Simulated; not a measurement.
**Ru vacancy + Pd on the Ru site (hcp Ru host)**

Computed with PBE, PAW (plane waves to 420 eV). Set-up: 48-site cell; 4×4×4 shifted k-points; start: the Ru site; Ru 2.72 Å away; energies good to tenths of an eV; the relaxation kept the symmetry of the starting site; relaxed from one start, so a lower configuration may exist; flagged in the runs: a host that isn't quite at rest in this cell.

Neighbours after relaxation, in Å: of the emptied site: Ru 2.63, Ru 2.63, Ru 2.63, Ru 2.63, Ru 2.66, Ru 2.66, Pd 2.67, Ru 2.70 (the shell may go on); of the Pd atom: Ru 2.68, Ru 2.68, Ru 2.69, Ru 2.69, Ru 2.71, Ru 2.71, Ru 2.73, Ru 2.73 (the shell may go on).

Formation energies E_f are those of the neutral cell. Chemical conditions: host crystal and elements as references (Δμ(Ru) = 0.00 eV, Δμ(Pd) = 0.00 eV; Pd taken from its element, since no compound that bounds it was computed at this level; only phases computed here count, gases as isolated molecules at 0 K). Reference phases: Pd: fcc Pd, Ru: hcp Ru.

The name describes the start; the neighbours show where the atoms ended.

| charge | moment (μB) | largest move off a lattice site (Å) | E_f, host crystal and elements as references (eV) |
|---|---|---|---|
| 0 | not spin-polarised | 0.05 | 3.06 |

Flagged in the runs: a host that isn't quite at rest in this cell.

All states together cost around 50 core-minutes (rough).
